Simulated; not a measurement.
Band offset of MgTe/CdTe (110) on CdTe by the potential line-up, from a (110) superlattice of 7 layers of MgTe and 7 of CdTe (both in the zinc blende type), in-plane lattice that of CdTe; the cell holds Mg7Te14Cd7 (MgTe held in this type, which need not be the stable form). Offsets are the edge of CdTe less that of MgTe.

Levels used, each named beside its values: PBE (plane waves to 420 eV, PAW); HSE06 (plane waves to 420 eV, PAW). Geometries and values that name no level are of the first. Scalar-relativistic, without spin–orbit coupling; with elements this heavy it can move edges by tenths of an eV. Its k-point mesh 5×4×1, Fermi–Dirac width 0.01 eV. HSE06 ran on meshes of its own (4×3×5, 4×3×4); its edges and gaps are taken over the mesh and over extra points off it, mostly where PBE has its edges.

```tsv
quantity (eV)	MgTe	CdTe
valence edge over the bulk's mean potential (HSE06)	-0.942	-0.650
conduction edge over the same (HSE06)	2.021	0.772
```

In the superlattice the mean electrostatic potential energy in CdTe lies +0.241 eV against that in MgTe (PBE).

Work out the offsets and the type of alignment.

Valence: -0.650 − (-0.942) + (+0.241) = +0.53 eV. Conduction: 0.772 − (2.021) + (+0.241) = -1.01 eV. The junction is type I (straddling).
